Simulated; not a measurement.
Step 2 of the relaxation of Gd on the Zr site in polar orthorhombic ZrO2, charge −1: positions (Å) and forces (eV/Å). Computed with PBE, PAW (plane waves to 420 eV). 2×2×2 shifted k-points, spin-polarised from a moment of 7 μB. The relaxation began from host sites, with small random moves.

```
96
Lattice="10.6476 0.0000 0.0000 0.0000 10.1959 0.0000 0.0000 0.0000 10.2564" Properties=species:S:1:pos:R:3:forces:R:3 pbc="T T T"
Gd     0.1501     1.3088     1.3053   -0.2514    0.4789    0.4431
Zr     2.4801     1.3681     3.9054    0.5637   -0.1583    0.0377
Zr     2.8385     3.7247     1.3351    0.0128    0.2625   -0.1647
Zr     5.1672     3.7545     3.8994   -0.0673   -0.2027   -0.1731
O      0.7662     0.2616     3.2868    0.0324    0.5757   -0.2533
O      1.2934     2.8288    -0.0288    0.0481   -0.3221    0.4025
O      1.5023     2.8054     2.6911   -0.3622   -0.4137   -0.1962
O      2.0567     0.2795     0.5120   -0.5127    0.3452   -0.1475
O      3.3957     4.7661     3.1354   -0.0027    0.2934    0.2089
O      3.8927     2.3737     0.0533   -0.0930   -0.2170   -0.0506
O      4.1298     2.3816     2.6177   -0.0138   -0.0976   -0.1072
O      4.6020     4.7675     0.5841    0.0026   -0.0256   -0.0729
Zr     0.1624     1.3428     6.4609    0.1099    0.1951   -0.1022
Zr     2.4807     1.3728     9.0131    0.6713    0.0271   -0.3056
Zr     2.8169     3.7399     6.4583    0.2596   -0.0268   -0.0660
Zr     5.1681     3.7386     9.0277   -0.1404   -0.0608   -0.1204
O      0.7275     0.3230     8.2278    0.0139   -0.0640    0.4353
O      1.2281     2.7289     5.2165   -0.4662   -0.0075   -0.2353
O      1.4693     2.7279     7.7203   -0.3551   -0.1366    0.0852
O      1.9725     0.3411     5.7171   -0.2369   -0.0022    0.3039
O      3.3977     4.7654     8.2745   -0.1265    0.0437    0.0225
O      3.8626     2.3688     5.1702    0.0840    0.1418    0.2390
O      4.1101     2.3716     7.7478    0.0638    0.0102   -0.0011
O      4.5999     4.7674     5.7063   -0.0223    0.0162    0.0389
Zr     0.1902     6.4534     1.3355   -0.3761   -0.1212   -0.0749
Zr     2.4884     6.4420     3.9017    0.2094   -0.0211   -0.1806
Zr     2.8266     8.8501     1.3512    0.4406   -0.4688    0.0040
Zr     5.1691     8.8378     3.8976   -0.1619    0.0876   -0.1534
O      0.7152     5.4376     3.1524    0.0220   -0.1418    0.1668
O      1.1985     7.7991     0.0418    0.1839    0.1016    0.0567
O      1.4648     7.8161     2.6211   -0.1137    0.0491   -0.0467
O      1.9416     5.4387     0.5959    0.1223   -0.0423    0.0570
O      3.3960     9.8632     3.1417   -0.0451    0.1886    0.0133
O      3.8666     7.4654     0.0594   -0.0512    0.0659   -0.0350
O      4.1236     7.4711     2.6188    0.0801   -0.0407    0.0795
O      4.6270     9.8524     0.5951    0.1205   -0.1188   -0.0802
Zr     0.1672     6.4501     6.4603   -0.0867    0.0146    0.0296
Zr     2.4986     6.4482     9.0260    0.1236   -0.1191    0.0488
Zr     2.8164     8.8517     6.4678    0.2823   -0.1054   -0.1552
Zr     5.1458     8.8400     9.0281    0.1522   -0.0374   -0.0485
O      0.7247     5.4390     8.2781   -0.1089   -0.2279    0.0486
O      1.2083     7.8108     5.1848   -0.2167    0.1928   -0.0162
O      1.4702     7.8034     7.7449   -0.0303    0.1541   -0.0301
O      1.9464     5.4416     5.7201   -0.0344   -0.1583    0.0296
O      3.4081     9.8664     8.2626   -0.1787    0.0952    0.0290
O      3.8600     7.4758     5.1789    0.0252    0.0151    0.1072
O      4.1224     7.4633     7.7467   -0.0246    0.0133    0.0572
O      4.5970     9.8712     5.7050    0.0489   -0.0856    0.0095
Zr     5.4844     1.3489     1.3164    0.0419    0.0790    0.3234
Zr     7.8190     1.3662     3.8890   -0.2342    0.0596   -0.0440
Zr     8.1516     3.7476     1.2991   -0.4494    0.1964    0.6375
Zr    10.4719     3.7140     3.8947    0.0294    0.5829    0.0226
O      6.0482     0.3368     3.1499   -0.0301   -0.1185    0.0159
O      6.5095     2.7234     0.0658    0.0644    0.0935   -0.0896
O      6.7868     2.7132     2.6338   -0.2379    0.2599   -0.3007
O      7.2667     0.3295     0.5644    0.1173   -0.0154    0.1138
O      8.7274     4.7873     3.1353   -0.1958    0.3158    0.0866
O      9.1200     2.4544     0.0036    0.2251   -0.3266   -0.1428
O      9.3471     2.4477     2.6810    0.3657   -0.5283   -0.2138
O      9.9084     4.7726     0.5728    0.2379    0.0493    0.0745
Zr     5.4846     1.3523     6.4600   -0.1326   -0.0003   -0.1273
Zr     7.8170     1.3254     9.0087   -0.1890    0.2595    0.0332
Zr     8.1632     3.7387     6.4735   -0.2536    0.1051   -0.0730
Zr    10.4887     3.7410     9.0500   -0.1063    0.2568   -0.4822
O      6.0436     0.3248     8.2702   -0.0370    0.0451    0.0560
O      6.5243     2.7217     5.1817    0.0734   -0.0266    0.0830
O      6.7703     2.7226     7.7405    0.0763   -0.0006    0.1434
O      7.2413     0.3242     5.7270    0.1859    0.0383   -0.1004
O      8.6966     4.7812     8.2655    0.1453   -0.2181   -0.0578
O      9.1791     2.3713     5.2030    0.2750   -0.1007    0.0219
O      9.4324     2.3567     7.7415    0.2616    0.1154    0.1141
O      9.9135     4.7772     5.7149    0.1085   -0.1321   -0.0380
Zr     5.4786     6.4499     1.3212    0.0188    0.1790    0.1962
Zr     7.8255     6.4434     3.9008    0.0350   -0.1060   -0.2246
Zr     8.1476     8.8189     1.3341   -0.1141   -0.2011   -0.4575
Zr    10.4693     8.8331     3.8916   -0.0821   -0.5859    0.3023
O      6.0410     5.4370     3.1547    0.0526   -0.0812   -0.0364
O      6.5229     7.8137     0.0547   -0.0397    0.1215   -0.0639
O      6.7859     7.8108     2.6226   -0.1128   -0.0568    0.0618
O      7.2509     5.4527     0.5775    0.0551   -0.3050    0.0301
O      8.6642     9.8303     3.1410    0.4729    0.3668    0.1276
O      9.1934     7.4529     0.0534   -0.2494   -0.6518   -0.2328
O      9.4486     7.4546     2.6102   -0.0488    0.1449    0.0732
O      9.8854     9.7219     0.5205    0.0479    0.2302    0.0350
Zr     5.4869     6.4523     6.4570   -0.0669    0.0674   -0.0606
Zr     7.8112     6.4443     9.0122    0.1620    0.3764    0.1902
Zr     8.1551     8.8459     6.4519   -0.2547   -0.1642    0.1217
Zr    10.4911     8.8173     9.0270   -0.3996   -0.1945   -0.1215
O      6.0406     5.4257     8.2647    0.0017   -0.0097    0.0669
O      6.5221     7.8229     5.1801    0.0620   -0.0251    0.1138
O      6.7812     7.8280     7.7423   -0.0511   -0.0507    0.0210
O      7.2529     5.4227     5.7179    0.0609   -0.0397   -0.0201
O      8.6931     9.8588     8.2708    0.1751   -0.0920   -0.1466
O      9.1820     7.4566     5.1830    0.0645    0.0965    0.1022
O      9.4348     7.4616     7.7514    0.1461    0.0370   -0.1250
O      9.9084     9.8543     5.7317    0.1303    0.0086   -0.1456
```

The cell's energy here lies 0.33 eV above the relaxed end, reached after 6 steps.
